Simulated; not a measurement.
Unnamed-code run on TlGeCl3 (Cm, 5 atoms in the cell): self-consistent single point.

Computed with LDA (PW92), default PAW files made with PBE (plane waves; the unnamed code).

```xyz
5
Lattice="3.7760 -3.7212 0.0000 3.7760 3.7212 0.0000 -0.1004 0.0000 5.2944" Properties=species:S:1:pos:R:3 pbc="T T T"
Tl     7.3701     0.0000     5.2966
Ge     3.5753     0.0000     2.8195
Cl     1.8996     1.7748     2.7695
Cl     1.8996    -1.7748     2.7695
Cl     3.6998     0.0000     5.2647
```

Reference input (self-consistent single point, DFT, LDA (PW92), plane waves, default PAW files made with PBE): basis.ecutwfc = 420 eV; kpoints.mp_grid.grid = 5 5 5; hamiltonian.xc = lda; hamiltonian.pseudopotentials = {kind: paw} (the program's default PAW files); scf.occupations.method = fixed. This run's input differs from it in these lines:

Unnamed-code input:
```diff
@@ -15,3 +15,3 @@
 kpoints:
-  mp_grid: { grid: [5, 5, 5] }
+  mp_grid: { grid: [3, 3, 3] }
 hamiltonian:
```

Log, with long lists cut:

```
SCF iter   1: F=—  HF=-18498.474489 eV  |F-HF|=—  |Δ(HF+E_count)|=         —  Δρ=5.85e-3  dr2=6.47e-2  ethr=1.77e-3  ⟨swp⟩=4.7  Hψ=1063  notcnv=0  defer=16
all-band conjugate gradients solve this SCF's bands
preconditioner: auto → Resta (q_TF=auto, 2.259 Å⁻¹)
SCF iter   2: F=—  HF=-18498.452651 eV  |F-HF|=—  |Δ(HF+E_count)|=   2.18e-2  Δρ=2.76e-3  dr2=1.03e-2  ethr=1.35e-4  ⟨swp⟩=2.9  Hψ=559  notcnv=0  defer=28
   [... lines left out ...]
SCF iter   4: F=—  HF=-18498.449613 eV  |F-HF|=—  |Δ(HF+E_count)|=   4.71e-5  Δρ=2.14e-4  dr2=5.62e-5  ethr=1.24e-6  ⟨swp⟩=2.0  Hψ=520  notcnv=0  defer=27
SCF iter   5: F=—  HF=-18498.449568 eV  |F-HF|=—  |Δ(HF+E_count)|=   4.59e-5  Δρ=7.29e-5  dr2=8.84e-6  ethr=1.17e-7  ⟨swp⟩=2.0  Hψ=516  notcnv=0  defer=15
SCF iter   6: F=—  HF=-18498.449571 eV  |F-HF|=—  |Δ(HF+E_count)|=   3.39e-6  Δρ=1.57e-5  dr2=5.55e-7  ethr=1.84e-8  ⟨swp⟩=2.0  Hψ=357  notcnv=0  defer=15
SCF iter   7: F=-18498.449571 eV  HF=-18498.449571 eV  |F-HF|=2.98e-9  |Δ(HF+E_count)|=   9.02e-8  Δρ=3.23e-6  dr2=3.17e-8  ethr=2.08e-10  ⟨swp⟩=11.1  Hψ=1553  notcnv=0
SCF 1 converged in 7 iterations: F = -18498.449571 eV  dr2 = 3.17e-8
Free energy (F): -18498.449571 eV
Internal energy: -18498.449571 eV  (E = F + TS)
E sigma→0 (E₀):  -18498.449571 eV
Fermi energy:    2.912298 eV
--- Forces (eV/Å), atoms counted from 1 ---
  atom   1  Tl    -0.05878352     0.00000000    -0.08222244
  atom   2  Ge     0.03124435     0.00000000     0.02775586
  atom   3  Cl     0.01193024     0.01014465     0.02227037
  atom   4  Cl     0.01193024    -0.01014465     0.02227037
  atom   5  Cl     0.00368055    -0.00000000     0.00993398
--- Stress (GPa, compression-positive) ---
       -3.231640      -0.000000      -0.002076
       -0.000000      -3.245833       0.000000
       -0.002076       0.000000      -3.209219
  P = ⅓ Tr σ = -3.2289 GPa (-32.289 kbar)
  The stress holds the Pulay correction. Without it, at fixed plane waves, as pw.x and ABINIT print it: P = -3.2404 GPa
```

The run converged in 7 iterations. Against the reference run the free energy drops by 20.7 meV/atom, the pressure goes from -2.94 to -3.23 GPa, the largest force keeps its size (0.102 to 0.101 eV/Å) only by chance, since it moves from Ge to Tl and the force on Ge along x changes sign (-0.062 to 0.031 eV/Å), and the gap on the mesh goes from 2.185 to 3.111 eV.

The starting cell comes from a database of computed structures (which also holds hypothetical and non-ambient phases and stackings), without a prior relaxation at this level. Its lattice was rescaled by up to half a per cent. One atom was moved a little off its site on purpose. Spin-orbit coupling is off. With a pressure of about -3 GPa the cell is away from its equilibrium volume at this level. The unnamed code's pressure includes its estimate of the finite-basis (Pulay) stress. Another mesh or the band path of this cell gives a smaller gap, so this value is not converged in the mesh.
